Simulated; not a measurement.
**Worked example: self-consistent single point of ZnS (P3m1, 4 atoms in the cell) in the unnamed code**

Method: PBEsol, default PAW files made with PBE (plane waves; the unnamed code).

This input was run:

Unnamed-code input:
```yaml
# ZnS
crystal:
  lattice:
    - [1.90045000, -3.29167600, 0.00000000]
    - [1.90045000, 3.29167600, 0.00000000]
    - [0.00000000, 0.00000000, 6.22870000]
  atoms:
    - { symbol: Zn, position: [0.66666700, 0.33333300, 0.50802700] }
    - { symbol: Zn, position: [0.33333300, 0.66666700, 0.00000000] }
    - { symbol: S, position: [0.66666700, 0.33333300, 0.87500000] }
    - { symbol: S, position: [0.33333300, 0.66666700, 0.37500000] }
basis:
  ecutwfc: 420.0 eV
kpoints:
  mp_grid:
    grid: [8, 8, 4]
hamiltonian:
  xc: pbesol
  pseudopotentials:
    kind: paw
scf:
  occupations:
    method: fermi_dirac
    width: 0.02 eV
output:
  forces: true
  eigenvalues: true
  stress: true
```

Output (repeated stretches shortened):

```
WARN the atoms were moved onto the symmetric positions of the space group found under crystal.symmetry.tolerance 1.0e-5 (fractional …
WARN dft: RAYON_NUM_THREADS=1 ignored (pool sized by the plan → 1); use --threads N
Pseudopotentials: kind: paw
Pseudopotential: Zn, paw, valence charge 12
Pseudopotential: S, paw, valence charge 6
Crystal: 4 atoms, lattice volume = 77.929 Å³
Basis set: ecut = 420 eV, 1521 PW (Γ), exchange–correlation on 54×54×90 points (8 copies of the dense FFT grid, shifted against one another)
Bands: 22, of which v1, the nominal top of the filled ones, is band 18 counted from 1 (17 counted from 0)
Symmetry: 6 space group operations
Space group: P3m1 (ITA 156), of the structure as read, at distance tolerance 4.3e-5 Å
k-points: 35 of 256 (time reversal used)
PAW frozen core: Zn, regenerated for the run's functional, and the local potential with it
PAW frozen core: S, regenerated for the run's functional, and the local potential with it
Initial density: superposition of atomic densities (neutral atoms: chi_scale 0, normalization atom), corrected by the library's trained network
Initial wavefunctions: pseudopotential atomic-orbital guess
Eigensolver: davidson
Functional: x = pbesol(κ = 0.804, μ = 0.12345679012345678), c = pbesol(β = 0.046)
SCF iter   1: F=—  HF=-8334.865749 eV  |F-HF|=—  |Δ(HF+E_count)|=         —  Δρ=5.37e-3  dr2=2.60e-2  ethr=1.77e-3  ⟨swp⟩=6.3  Hψ=3825  notcnv=0
all-band conjugate gradients solve this SCF's bands
preconditioner: auto → Resta (q_TF=auto, 2.399 Å⁻¹)
SCF iter   2: F=—  HF=-8334.859254 eV  |F-HF|=—  |Δ(HF+E_count)|=   6.49e-3  Δρ=2.02e-3  dr2=5.45e-3  ethr=7.23e-5  ⟨swp⟩=2.9  Hψ=1788  notcnv=0
SCF iter   3: F=—  HF=-8334.858255 eV  |F-HF|=—  |Δ(HF+E_count)|=   1.00e-3  Δρ=1.51e-3  dr2=1.20e-3  ethr=1.51e-5  ⟨swp⟩=2.0  Hψ=1485  notcnv=0
SCF iter   4: F=—  HF=-8334.857779 eV  |F-HF|=—  |Δ(HF+E_count)|=   4.76e-4  Δρ=3.88e-4  dr2=1.20e-4  ethr=3.33e-6  ⟨swp⟩=2.0  Hψ=1359  notcnv=0
SCF iter   5: F=—  HF=-8334.857834 eV  |F-HF|=—  |Δ(HF+E_count)|=   5.56e-5  Δρ=8.47e-5  dr2=8.81e-6  ethr=3.32e-7  ⟨swp⟩=3.0  Hψ=1459  notcnv=0
SCF iter   6: F=—  HF=-8334.857798 eV  |F-HF|=—  |Δ(HF+E_count)|=   3.66e-5  Δρ=3.96e-5  dr2=1.04e-6  ethr=2.45e-8  ⟨swp⟩=2.0  Hψ=1400  notcnv=0
SCF iter   7: F=—  HF=-8334.857799 eV  |F-HF|=—  |Δ(HF+E_count)|=   1.20e-6  Δρ=2.25e-5  dr2=2.51e-7  ethr=2.90e-9  ⟨swp⟩=2.0  Hψ=1356  notcnv=0
SCF iter   8: F=-8334.857799 eV  HF=-8334.857799 eV  |F-HF|=2.66e-8  |Δ(HF+E_count)|=   9.57e-8  Δρ=7.81e-6  dr2=4.08e-8  ethr=2.78e-10  ⟨swp⟩=5.3  Hψ=3347  notcnv=0
SCF 1 converged in 8 iterations: F = -8334.857799 eV  dr2 = 4.08e-8
SCF converged after 8 iterations
Free energy (F): -8334.857799 eV
Harris-Foulkes:  -8334.857799 eV  (|F-HF|=2.66e-8)
Internal energy: -8334.857799 eV  (E = F + TS)
E sigma→0 (E₀):  -8334.857799 eV
Fermi energy:    6.929587 eV
--- Per-component energies (eV) ---
  E_band       = 9.657443
  E_kinetic    = 476.613317
  E_local      = -4073.813248  (includes V_loc(G=0)·N_el)
  E_nonlocal   = 1288.019286
  E_hartree    = 1700.760284
  E_xc         = -463.836077
  E_vxc        = -280.120436  (∫ρ·V_xc dr)
  E_paw        = -4750.437207  (= ΣΔE_a)
  E_vpaw       = -802.567218  (= ΣTr[D̂ρ^β])
  E_aug_tail   = -0.000735  (compensation charges beyond the density's cutoff)
  E_ewald      = -2513.882027
  E_core_change = 1.718608  (= ΣΔE_core)
  E_smearing   = -0.000000  (= −TS)
  E_closure    = 0.000000  (closes the sum)
  Σ components = -8334.857799   (vs F -8334.857799, Δ=0.00e0)
--- Forces (eV/Å), atoms counted from 1 ---
  atom   1  Zn    -0.00000000     0.00000000    -0.39510519
  atom   2  Zn    -0.00000000    -0.00000000     0.10694304
  atom   3  S      0.00000000     0.00000000     0.20909233
  atom   4  S      0.00000000    -0.00000000     0.07908212
  max |Σ_I F_I| component: 1.23e-5 eV/Å
--- Stress (GPa, compression-positive) ---
       -1.345668       0.000000       0.000000
        0.000000      -1.345668       0.000000
       -0.000000      -0.000000      -0.269739
  P = ⅓ Tr σ = -0.9870 GPa (-9.870 kbar)
  The stress holds the Pulay correction. Without it, at fixed plane waves, as pw.x and ABINIT print it: P = -1.0492 GPa
--- Band table (eV; the first three rows and the last of 35) ---
  k-point 0: bands = ["-7.4127", "-6.4046", "-0.5904", "-0.5720", "-0.5720", "-0.4202", "-0.4202", "-0.1122", "-0.1122", "-0.0060", "-0.0060", "0.1332", "0.3501", "4.9311", "4.9311", "5.7658", "5.8839", "5.8839", "7.9613", "8.8926", "12.0479", "12.0479"]
  k-point 1: bands = ["-7.2941", "-6.5689", "-0.6025", "-0.5687", "-0.5687", "-0.4325", "-0.4325", "-0.3612", "-0.1002", "-0.1002", "-0.0111", "-0.0111", "1.3642", "4.6355", "5.0554", "5.0554", "5.7363", "5.7363", "8.8601", "9.0648", "12.0235", "12.1438"]
  k-point 2: bands = ["-7.0639", "-6.8436", "-0.6067", "-0.5644", "-0.5644", "-0.5386", "-0.4454", "-0.4454", "-0.0861", "-0.0861", "-0.0184", "-0.0184", "2.8465", "2.9759", "5.3076", "5.3076", "5.4611", "5.4611", "9.2619", "9.4259", "12.4474", "12.4474"]
  k-point 34: bands = ["-6.3007", "-6.0783", "-0.5033", "-0.4416", "-0.4204", "-0.3402", "-0.2246", "-0.1835", "-0.1099", "-0.0375", "0.2462", "0.2739", "0.9891", "1.0963", "2.8388", "3.0186", "4.4011", "4.4826", "10.1177", "10.2328", "12.0104", "12.0615"]
```

The run converged in 8 iterations.

The starting cell has typed, rounded lattice constants, without a prior relaxation at this level. Its lattice was rescaled by up to half a per cent. One atom was moved a little off its site on purpose. The unnamed code's pressure includes its estimate of the finite-basis (Pulay) stress.
